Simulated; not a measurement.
The parent structure is SnTe in the rock salt structure (space group Fm-3m, No. 225; a = 6.409 Å). Axes: x, y, z lie along the cube axes.

(Cell as relaxed with PBE.)

Levels (PAW, earlier PAW set): PBE (420 eV, spin-orbit coupling left out); r2SCAN (500 eV, without spin-orbit coupling).

Each level relaxes its own structure.

```tsv
base	PBE	r2SCAN
volume per atom	32.91 Å³	32.33 Å³
lattice parameter a	6.409 Å	6.371 Å
band gap	0.05 eV	0.13 eV
```

Perturbation: uniaxial strain ε_yy = −2.32 %, all other strain components held at zero, atoms relaxed at fixed cell.

```csv
quantity,PBE,r2SCAN
energy relative to the base (free energy F),+7.0 meV/atom,+7.5 meV/atom
"pressure (mean of the normal stresses, compression positive)",1.1 GPa,1.2 GPa
shortest interatomic distance,3.130 Å,3.112 Å
band gap,zero,zero
```

PBE's energy relative to the base lies 0.5 meV/atom below r2SCAN's; PBE's shortest interatomic distance lies 0.0186 Å above r2SCAN's (0.6 %); the two agree on the band gap. Neither level is exact; r2SCAN is the comparison here, not a measurement.

With Te present, leaving out spin-orbit coupling can change the band edges. Stability against distortions was not tested. All final runs are without spin polarisation. Gaps under 0.05 eV, about the width of the smearing, are given as zero. A zero or small gap of SnTe can be the functional's error rather than a property of the material.
